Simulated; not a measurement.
```
CELL_PARAMETERS angstrom
      0.00105     6.68010     6.67703
      6.67807     0.00000     6.67807
      6.67703     6.68010     0.00105
ATOMIC_POSITIONS crystal
  In 0.99953 0.99999 0.00049
  Tl 0.99983 0.00017 0.49983
  In 0.99953 0.49999 0.00049
  Tl 0.99983 0.50017 0.49983
  In 0.50040 0.99960 0.00040
  In 0.50049 0.99999 0.49953
  In 0.50040 0.49960 0.00040
  In 0.50049 0.49999 0.49953
  Sb 0.12679 0.12681 0.11960
  Sb 0.12827 0.12173 0.62827
  Sb 0.12679 0.62681 0.11960
  Sb 0.12827 0.62173 0.62827
  Sb 0.62509 0.12491 0.12509
  Sb 0.61960 0.12681 0.62679
  Sb 0.62509 0.62491 0.12509
  Sb 0.61960 0.62681 0.62679
```

All values below come from PBE (plane waves to 420 eV, PAW). No spin–orbit coupling; with elements this heavy it can move edges by tenths of an eV. Its k-point mesh 4×4×4, Fermi–Dirac width 0.01 eV.

### Question
Give the composition and order of this alloy cell, and its volume, bond lengths and gap.

### Answer
A 16-atom cell of (In,Tl)Sb started in the zinc blende structure, site fractions In 0.750, Tl 0.250, short-range order -0.11 among the nearest mixed sites of the first mixed sublattice (0 is random, a negative value favours unlike neighbours), space group Amm2 at the end, an ordered arrangement that its symmetry holds.
| Property | Result |
|---|---|
| volume per atom | 37.23 Å³ |
| In–Sb bonds (within 1.22 times the sum of covalent radii) | 2.881 Å on average, from 2.870 to 2.890 (24) |
| Sb–Tl bonds (within 1.22 times the sum of covalent radii) | 2.925 Å on average, from 2.919 to 2.932 (8) |
| PBE gap over the mesh and listed points off it | closed or nearly so |
